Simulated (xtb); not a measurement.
xtb 6.7.1, GFN1-xTB: CN(C)[SiH]N(C)C, charge 0, multiplicity 2, 20 atoms. The geometry is a generated start, not checked to be a minimum at this level.

```yaml
method: GFN1-xTB
"--acc": 1 (default)
"--etemp (K)": 300 (default)
detailed input (--input): "none: ANC optimiser, Lindh (1995) Hessian, microcycle=20, maxdispl=1.0, hlow=0.01 (default)"
basis_functions: 60
valence_electrons: 43
```

```xyz
20

C      1.6102    -0.6818     0.9593
N      1.3659     0.0223    -0.2779
C      2.5410     0.1071    -1.1037
Si     0.0459     1.1107    -0.4634
N     -1.3587     0.2633     0.1001
C     -1.6288    -1.0931    -0.2951
C     -2.5507     0.9901     0.4338
H      0.7237    -0.6367     1.5883
H      1.8468    -1.7338     0.7556
H      2.4560    -0.2433     1.5065
H      2.9279    -0.8948    -1.3180
H      2.2905     0.5977    -2.0407
H      3.3411     0.6789    -0.6139
H      0.0965     2.3274     0.3645
H     -2.3191    -1.1401    -1.1471
H     -0.6996    -1.5836    -0.5713
H     -2.0847    -1.6395     0.5371
H     -3.1022     0.4608     1.2152
H     -3.2142     1.1096    -0.4321
H     -2.2874     1.9789     0.8028
```

Charge 0 and multiplicity 2 are set for this test and not shown to be the ground state. GFN-xTB has no spin term: --uhf 1 sets the occupations alone.

The structure is relaxed from this start with --opt LEVEL for the levels crude, sloppy, loose, lax, normal, tight, vtight, extreme, once each. Up to the end of the extreme run atoms move by at most 0.27 Å along an axis.

### Question
What is the loosest level that ends within 1 meV of the extreme run, and how many cycles does it take?

### Answer
loose: 11 cycles against 42, ending 0.76 meV above.

| level | cycles | energy above the extreme run (meV) | gradient norm (eV/Å) |
|---|---|---|---|
| crude | 4 | 28 | 0.37 |
| sloppy | 8 | 4.8 | 0.23 |
| loose | 11 | 0.76 | 0.15 |
| lax | 12 | 0.49 | 0.12 |
| normal | 14 | 0.21 | 0.031 |
| tight | 16 | 0.15 | 0.030 |
| vtight | 31 | 0.023 | 0.0017 |
| extreme | 42 | — | 0.00062 |
